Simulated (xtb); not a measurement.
xtb 6.7.1, GFN1-xTB: Ga2(mu-OMe)2(F)4 (C[O][Ga]([F])[F].C[O][Ga]([F])[F]), 16 atoms. The geometry is a generated start, not checked to be a minimum at this level.

```json
{
 "run_flags": "--grad",
 "method": "GFN1-xTB",
 "--acc": "1 (default)",
 "--etemp (K)": "300 (default)",
 "basis_functions": "64",
 "valence_electrons": "60"
}
```

```xyz
16

Ga     1.3949    -0.1900    -0.0679
Ga    -1.3899     0.1978    -0.0758
O      0.1708     1.2583     0.0059
C      0.3709     2.6685     0.2049
H      1.3112     2.8138     0.7440
H      0.4133     3.1736    -0.7632
H     -0.4627     3.0607     0.7941
F      2.3199    -0.2497     1.3879
F      2.2489    -0.3541    -1.5601
O     -0.1722    -1.2520    -0.0488
C     -0.3681    -2.6771    -0.0960
H     -1.4424    -2.8773    -0.1134
H      0.1022    -3.0794    -0.9980
H      0.0857    -3.1303     0.7891
F     -2.3229     0.3780     1.3658
F     -2.2595     0.2591    -1.5685
```

One run each on 1 thread. Values of broydamp tried: 0.02, 0.05, 0.1, 0.2, 0.4 (default), 0.6, 0.8, 1.

Q: Predict the course of the SCC iterations along this series.

A: Fewest SCC iterations, within one of each other: 0.2 with 12, 0.4 (default) with 11, 0.6 with 11, 0.8 with 11, 1 with 12. The count rises to 18 at 0.02. All converge to one solution.

```json
[
 {"broydamp": "0.02", "SCC iterations": "18", "end": "same solution"},
 {"broydamp": "0.05", "SCC iterations": "16", "end": "same solution"},
 {"broydamp": "0.1", "SCC iterations": "14", "end": "same solution"},
 {"broydamp": "0.2", "SCC iterations": "12", "end": "same solution"},
 {"broydamp": "0.4 (default)", "SCC iterations": "11", "end": "same solution"},
 {"broydamp": "0.6", "SCC iterations": "11", "end": "same solution"},
 {"broydamp": "0.8", "SCC iterations": "11", "end": "same solution"},
 {"broydamp": "1", "SCC iterations": "12", "end": "same solution"}
]
```
